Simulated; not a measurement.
Take AlN in the wurtzite structure (space group P6_3mc, No. 186; a = 3.114 Å, c = 4.983 Å) as the base.

One thing is altered: Cl takes the place of N on all its sites; the structure is relaxed again.

Levels (PAW, earlier PAW set): PBEsol (420 eV, without spin-orbit coupling); r2SCAN (500 eV, no spin-orbit coupling); HSE06 (420 eV, no spin-orbit coupling); PBEsol+SOC (420 eV, spin-orbit coupling included).

One geometry, relaxed with PBEsol, under each level:

```json
[
 {"level": "PBEsol", "band gap": "1.66 eV", "lowest conduction level above the VBM at special points": "L 1.69 eV; H 1.70 eV; M 2.10 eV; Γ 2.55 eV", "hole mass": "–", "pressure": "0.00 GPa"},
 {"level": "r2SCAN", "band gap": "1.87 eV", "lowest conduction level above the VBM at special points": "L 1.91 eV; H 1.99 eV; M 2.22 eV; Γ 2.74 eV", "hole mass": "–", "pressure": "1.12 GPa"},
 {"level": "HSE06", "band gap": "…", "lowest conduction level above the VBM at special points": "…", "hole mass": "–", "pressure": "–"},
 {"level": "PBEsol+SOC", "band gap": "1.65 eV", "lowest conduction level above the VBM at special points": "L 1.68 eV; H 1.68 eV; M 2.09 eV; Γ 2.54 eV", "hole mass": "0.27 mₑ along c, 0.82 mₑ across (at H)", "pressure": "0.00 GPa"}
]
```

Task: Give the withheld HSE06 results.

Result: 
- HSE06, band gap: 2.42 eV
- HSE06, lowest conduction level above the VBM at special points: L 2.44 eV; H 2.50 eV; M 2.84 eV; Γ 3.41 eV

Single points use the geometry relaxed with PBEsol. Their cutoffs differ, which shifts pressures a little. The hybrid gap comes from the SCF mesh plus the semilocal run's edge points and a few special points and is an upper bound. Differences between runs with and without spin-orbit coupling are approximate. Masses are band curvatures over ±0.01 Å⁻¹ around the edge. Whether these cells are dynamically stable was not tested. As relaxed here, AlCl is a hypothetical phase, not in the database extracts checked. AlCl changed shape or symmetry markedly on relaxing and may have left the parent's structure type.
